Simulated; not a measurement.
The reference is PbTiO₃ (space group P4mm, No. 99; a = 3.860 Å, c = 4.260 Å).

Calculations: PBEsol, PAW, 420 eV (without spin-orbit coupling).

For the base:

```
Quantity            Value
---------------  --------
c/a ratio           1.104
Volume per atom  12.70 Å³
Band gap          1.70 eV
```

One thing is altered: a hydrostatic pressure of 18 GPa.

Question: How does this affect the c/a ratio, volume per atom and band gap?

Answer: The c/a ratio falls by 0.097 (1.104 → 1.007); the volume per atom decreases by 1.55 Å³, from 12.70 Å³ to 11.15 Å³; the band gap decreases by 0.262 eV to 1.43 eV.

With Pb present, leaving out spin-orbit coupling can change the band edges. Load acts through the strain it causes; cell and atoms are relaxed under it. Whether these cells are dynamically stable was not tested. Competing high-pressure phases were not computed. All final runs are without spin polarisation.
